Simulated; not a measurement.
Hf2Si (I4/mcm, No. 140, 6 atoms in the cell; start mp-9938): properties by level of theory

```tsv
level (code)	lattice parameter a (Å)	lattice parameter c (Å)	cohesive energy (eV/atom)
PBE-D3(BJ)	…	5.145	7.01
r²SCAN	6.559	5.170	6.58
r²SCAN+rVV10	…	5.156	6.87
```

Question: Fill in the missing entries.

Answer: 
- PBE-D3(BJ), lattice parameter a (Å): 6.517
- r²SCAN+rVV10, lattice parameter a (Å): 6.541

Caveats: the relaxation could not lower the start's symmetry, so the cell can be a saddle point above a distorted one (PBE-D3(BJ), r²SCAN, r²SCAN+rVV10). The program's density-functional and Hartree–Fock values are scalar-relativistic unless marked +SOC, with PAW data made under PBE.

Free atoms are spin-polarised, in the lowest state found; at levels without +SOC their spin–orbit coupling is left out.

The computed numbers hold no vibrational or temperature effects.

A start named mp-… is a Materials Project structure, which need not be a measured phase.
